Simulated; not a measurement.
Consider this model of amorphous zirconia (Zr20O40).

```xyz
60
Lattice="8.9383 0.0000 0.0000 0.0000 8.9383 0.0000 0.0000 0.0000 8.9383" Properties=species:S:1:pos:R:3 pbc="T T T"
Zr     8.3805     4.0591     7.8808
Zr     0.2735     1.7285     4.9049
Zr     1.3878     8.8007     2.4667
Zr     3.8396     2.9407     3.5837
Zr     8.7881     7.2980     6.0234
Zr     1.1324     5.1662     2.4362
Zr     1.9782     1.9008     8.4702
Zr     4.9172     0.5948     0.4588
Zr     4.5816     6.2885     3.5108
Zr     3.7858     4.5811     0.3609
Zr     4.9742     2.7437     6.7205
Zr     3.1668     8.7888     5.2236
Zr     7.5909     4.4772     4.5273
Zr     7.1363     6.6363     1.3358
Zr     2.3435     7.4829     8.2622
Zr     5.6736     6.5575     7.0088
Zr     7.7625     0.6450     8.0154
Zr     6.3713     0.4693     3.9431
Zr     8.1740     2.5650     1.9271
Zr     1.9802     4.8693     5.8768
O      4.5066     7.6096     8.3646
O      7.2439     2.4784     3.9588
O      4.9074     7.6030     5.2490
O      0.2332     3.7187     5.7875
O      5.1603     1.4699     2.4037
O      7.2525     7.6707     7.4456
O      4.1420     2.4891     8.6895
O      6.7624     3.5812     6.4859
O      2.0826     3.8488     7.8555
O      6.2094     7.5748     3.0018
O      5.7682     1.0119     7.5576
O      0.5117     5.8775     4.4936
O      2.8797     0.6694     7.0636
O      7.6798     0.4299     5.6237
O      7.2530     2.5351     0.1400
O      5.0570     5.6944     1.5921
O      5.3326     4.4245     4.1245
O      0.6304     8.3954     7.8663
O      0.5184     5.8012     7.2604
O      2.9211     3.4584     1.8080
O      4.5385     4.8387     7.3835
O      1.0656     8.6382     4.9565
O      2.3733     5.9952     0.7569
O      2.8466     5.0272     3.8001
O      4.8082     1.3903     4.9748
O      6.9781     5.4648     8.6045
O      8.4687     0.6739     3.1008
O      2.6169     6.8886     6.3068
O      0.6200     1.2982     1.0099
O      3.0309     7.7083     3.2973
O      0.2710     7.1304     1.8691
O      7.6874     5.0399     2.5417
O      0.2754     1.9473     7.2891
O      3.2322     3.2348     5.5747
O      7.0696     6.1889     5.4766
O      6.8151     8.7556     0.7942
O      0.5585     3.3542     3.3710
O      0.3366     4.0257     0.8423
O      2.2942     1.3821     3.8179
O      2.8143     0.1419     0.8005
```

These are PBE, scalar-relativistic without spin-orbit coupling (plane waves to 420 eV, PAW) values and carry that method's errors.

The cell was made by melting and quenching with the CHGNet potential and then relaxed with DFT. O atoms were pushed apart under 1.9 Å during the dynamics, to hinder bonds among them. It is the lowest in DFT energy of 2 quenches. It is a model cell: composition and starting density were chosen by hand, and all elements were melted together. No dispersion term was used. Its density started from a set value of 5.69 and ended at 5.73 g/cm³. The simulated quench (nominally 240 K/ps over its main leg) is rapid and tends to freeze in more defects than a deposited or slowly cooled glass has. One small periodic cell is one sample of the glass; other quenches scatter about these values. The volume was free in the relaxation, at fixed shape. Stress components on the final sampling reach 3.4 GPa. On a 2×2×2 Γ-centred mesh force components of up to 0.13 eV/Å stay, since the relaxation ran on the zone centre alone.

Bonds are counted up to Zr-Zr 3.41 Å, Zr-O 2.76 Å, O-O 1.58 Å. Two cations that share two anions don't count as bonded, nor two that share one unless they lie closer than Zr-Zr 3.32 Å.

Task: Give the coordination numbers, mean bond lengths and angles.

Result: 
| Quantity | Value |
|---|---|
| Mean coordination of Zr by anions | 6.90 (7 with 6, 8 with 7, 5 with 8) |
| Mean coordination of O | 3.45 (22 with 3, 18 with 4) |
| Mean Zr-O bond | 2.196 Å (spread 0.142 Å, 138 counted) |
| Bond angle at Zr | mean 101.0°, spread 29.6° |
| Bond angle at O | mean 111.4°, spread 17.5° |

Task: List the pairs of like atoms that count as bonded by the rules above.

Result: There are none by these rules.
